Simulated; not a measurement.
A computed series for ZnTe: thickness series

Start from ZnTe in the zinc blende structure (space group F-43m, No. 216; a = 6.179 Å). Axes: x, y, z lie along the cube axes.

Free-standing slabs (2 atom(s) a layer) normal to [110] with 15 Å of vacuum; in-plane cell held at bulk.

Levels (PAW): PBE (420 eV, scalar-relativistic without spin-orbit coupling); PBEsol (420 eV, scalar-relativistic without spin-orbit coupling).

The base cell above is that of PBE; each level relaxes its own structures.

| case | shift of the gap caused by the change, PBE | shift of the gap caused by the change, PBEsol |
|---|---|---|
| 1 layer | +0.37 eV | +0.18 eV |
| 2 layers | +1.25 eV | +1.09 eV |
| 4 layers | +0.68 eV | +0.62 eV |
| 5 layers | +0.54 eV | +0.48 eV |
| 6 layers | +0.47 eV | +0.43 eV |
| 7 layers | +0.40 eV | +0.36 eV |

PBE lies above PBEsol in every row. They agree on the order of the rows.

Spin-orbit coupling, missing from the scalar runs, can matter with Te. The single layer started flat and symmetry kept it flat, so its row holds for an unbuckled sheet and need not follow the trend of the thicker slabs. Stability against distortions was not tested.
